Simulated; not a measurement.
W on the 1x1 (111) surface of fcc Cu, one in a 2x2 cell, started at the site 'hollow Cu-Cu-Cu over Cu at depth 4.1 Å'

These are PBE (plane waves to 420 eV, PAW) values and carry that method's errors.

Model: 17-atom slab, 6.2 Å thick at the start under the adsorbate (thin: gaps and levels are the slab's own), 6x6x1 mesh, Fermi-Dirac 0.1 eV, dipole correction, 8 atoms held, the rest relaxed; symmetry of the start imposed; spin-polarised, no spin-orbit, no U, no dispersion correction. At the end it is bonded to 3 Cu. In PBE it is, or lies within 0.03 eV of, the lowest of the starts that converged.

```yaml
adsorption energy against an atom of bcc W: 5.36 eV
work_function_of_the_top_face: 3.54 eV
change_of_the_work_function: -1.23 eV
change_of_the_step_from_the_bottom_to_the_top_vacuum_level_against_the_clean_slab: -1.30 eV
energy_released_by_relaxation: 1.01 eV
height of the binding atom over the highest Cu atom (one pushed up, not among the three it is bonded to): 1.542 Å
magnetic_moment_of_the_cell: 3.72 μB
nearest_host_atoms_of_the_binding_atom: Cu at 2.47 Å, Cu at 2.47 Å, Cu at 2.47 Å
largest_move_of_a_host_atom: 0.39 Å
cost: very roughly 20 core-minutes
```

A negative adsorption energy means that the adsorbate is more stable on the surface than in its reference.
